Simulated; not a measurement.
H interstitial (rutile SnO2 host)

Method: PBE, PAW (plane waves to 420 eV). A 2×2×3 supercell of 72 sites was used; the energies come from a 2×2×2 shifted sampling of its zone. Site at the start: void with 4O nearest. Charged cells carry a point-charge image correction with potential alignment at far atoms. Dielectric constants: PBE linear response of the host. Host gap at this level: 0.68 eV. These values are not converged in cell size to better than tenths of an eV. Levels are measured in PBE's own, too narrow, gap. Spin–orbit coupling is left out. Each state is the lowest found from its start.

Formation energies E_f are given with the Fermi level at the valence-band maximum. Chemical conditions: O-rich (Δμ(H) = -1.25 eV, bounded by H2O molecule; only phases computed here count, gases as isolated molecules at 0 K); Sn-rich (Δμ(H) = -0.097 eV, bounded by litharge SnO, H2O molecule; only phases computed here count, gases as isolated molecules at 0 K). Reference phases: H: H2 molecule in a box.

The name describes the start; the neighbours show where the added atom ended.

```json
[
 {"charge": "+1", "moment (μB)": "not spin-polarised", "largest move off a lattice site (Å)": "0.27", "neighbours of the added atom at the end (Å)": "O 0.99, O 2.10", "image correction with alignment (eV)": "0.18", "E_f, O-rich (eV)": "-0.25", "E_f, Sn-rich (eV)": "-1.40"},
 {"charge": "0†", "moment (μB)": "quenched", "largest move off a lattice site (Å)": "0.27", "neighbours of the added atom at the end (Å)": "O 0.99, O 2.09", "image correction with alignment (eV)": "0.00", "E_f, O-rich (eV)": "–", "E_f, Sn-rich (eV)": "–"},
 {"charge": "−1†", "moment (μB)": "not spin-polarised", "largest move off a lattice site (Å)": "0.27", "neighbours of the added atom at the end (Å)": "O 0.99, O 2.09", "image correction with alignment (eV)": "-0.01", "E_f, O-rich (eV)": "–", "E_f, Sn-rich (eV)": "–"}
]
```

† Not settled in this cell, so no level or formation energy is given: charge 0: a level filled in part, carriers not clearly localised, level within 0.1 eV of a band edge or past it; charge −1: carriers not clearly localised, level within 0.1 eV of a band edge or past it.

Starting moments that weren't kept: charge 0 began with 1 μB and ended with 0.0.

No other site or start that was run ended lower by more than 0.1 eV.

Flagged in the runs: a host whose relaxation on this sampling wasn't shown to rest, a strain field that reaches the edge of the cell.
